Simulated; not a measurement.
## PBE against r2SCAN: Mg2Si, electrons 1.5×10^21 cm⁻³

Take Mg2Si (space group Fm-3m, No. 225; a = 6.364 Å) as the base.

(Cell as relaxed with PBE.)

Levels (PAW, earlier PAW set): PBE (420 eV, spin-orbit coupling left out); r2SCAN (500 eV, no spin-orbit coupling).

Each level relaxes its own structure.

```tsv
base	PBE	r2SCAN
volume per atom	21.48 Å³	21.23 Å³
lattice parameter a	6.364 Å	6.340 Å
band gap	0.22 eV	0.45 eV
```

It is then changed as follows: electrons 1.5×10^21 cm⁻³, on a uniform background at fixed cell.

```json
[
 {"quantity": "gap character", "PBE": "indirect, Γ → X", "r2SCAN": "indirect, Γ → X"},
 {"quantity": "gap between the host's bands", "PBE": "0.20 eV", "r2SCAN": "0.43 eV"},
 {"quantity": "shift of the gap caused by the change", "PBE": "-0.02 eV", "r2SCAN": "-0.02 eV"},
 {"quantity": "Fermi level relative to the doped band's edge (positive inside the band; to 0.05 eV)", "PBE": "+0.45 eV", "r2SCAN": "+0.50 eV"}
]
```

PBE's gap between the host's bands lies 0.23 eV below r2SCAN's; the two agree on the gap character and shift of the gap caused by the change. Neither level is exact; r2SCAN is the comparison here, not a measurement.

Charged cell with a jellium background: band edges are those of the host's band count, energies are not comparable with the neutral cell, and many-body gap narrowing is missing. No phonon test of stability was made. The zero or small gap of Mg2Si can change with the level of theory.
